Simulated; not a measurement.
A 64-atom cell of P on the Se site (broken-bond start) in zinc-blende ZnSe, charge −1, off equilibrium (a step of a relaxation). The numbers are results of PBE, PAW (plane waves to 420 eV), not measurements. 2×2×2 shifted k-points, no spin polarisation. The relaxation began from the geometry relaxed at the charge before, with small random moves. Other starts of this defect can end lower.

```
64
Lattice="11.469 0.000 0.000 0.000 0.000 -11.469 0.000 11.469 0.000" Properties=species:S:1:pos:R:3 pbc="T T T"
Zn     0.009     0.019     0.006
Zn     0.081     2.993    -2.782
Zn     2.827     2.965    -0.075
Zn     2.877     0.026    -2.863
P      1.458     4.332    -1.401
Se     1.438     1.456    -4.282
Se     4.298     1.450    -1.415
Se     4.302     4.321    -4.279
Zn     0.092     5.685    -0.104
Zn     0.015     8.599    -2.864
Zn     2.872     8.596     0.009
Zn     2.793     5.676    -2.801
Se     1.447    10.049    -1.426
Se     1.453     7.165    -4.280
Se     4.299     7.167    -1.438
Se     4.308    10.042    -4.288
Zn     0.017     0.013    -5.717
Zn     0.015     2.873    -8.609
Zn     2.881     2.878    -5.713
Zn     2.879     0.014    -8.597
Se     1.449     4.310    -7.158
Se     1.453     1.447   -10.035
Se     4.312     1.443    -7.156
Se     4.299     4.300   -10.041
Zn     0.009     5.741    -5.719
Zn     0.018     8.607    -8.605
Zn     2.880     8.604    -5.717
Zn     2.881     5.740    -8.612
Se     1.442    10.044    -7.155
Se     1.435     7.173   -10.039
Se     4.314     7.171    -7.161
Se     4.310    10.045   -10.035
Zn     5.735     0.018     0.004
Zn     5.737     2.874    -2.858
Zn     8.627     2.881     0.009
Zn     8.620     0.012    -2.861
Se     7.182     4.314    -1.429
Se     7.183     1.442    -4.289
Se    10.055     1.447    -1.441
Se    10.058     4.303    -4.281
Zn     5.736     5.746     0.007
Zn     5.740     8.611    -2.856
Zn     8.623     8.603     0.007
Zn     8.624     5.744    -2.864
Se     7.184    10.041    -1.426
Se     7.175     7.173    -4.293
Se    10.060     7.169    -1.420
Se    10.051    10.041    -4.296
Zn     5.749     0.011    -5.725
Zn     5.736     2.878    -8.600
Zn     8.620     2.887    -5.719
Zn     8.612     0.011    -8.600
Se     7.182     4.305    -7.161
Se     7.181     1.440   -10.032
Se    10.049     1.443    -7.167
Se    10.052     4.318   -10.042
Zn     5.741     5.740    -5.726
Zn     5.739     8.611    -8.595
Zn     8.613     8.614    -5.724
Zn     8.614     5.744    -8.601
Se     7.176    10.045    -7.165
Se     7.174     7.177   -10.029
Se    10.049     7.172    -7.165
Se    10.053    10.043   -10.027
```

Which atoms (counted from 1) feel the largest forces, and how much energy is released by the end of this relaxation?


```json
[
 {"atom": "Zn2", "Fx": "0.34", "Fy": "0.12", "Fz": "0.34", "size (eV/Å)": "0.49"},
 {"atom": "Zn12", "Fx": "-0.19", "Fy": "-0.27", "Fz": "0.33", "size (eV/Å)": "0.47"},
 {"atom": "Zn3", "Fx": "-0.35", "Fy": "0.15", "Fz": "-0.18", "size (eV/Å)": "0.42"},
 {"atom": "P5", "Fx": "0.01", "Fy": "-0.17", "Fz": "-0.27", "size (eV/Å)": "0.32"},
 {"atom": "Zn9", "Fx": "0.15", "Fy": "-0.23", "Fz": "0.01", "size (eV/Å)": "0.27"}
]
```
Relaxation lowers the energy by 0.057 eV.
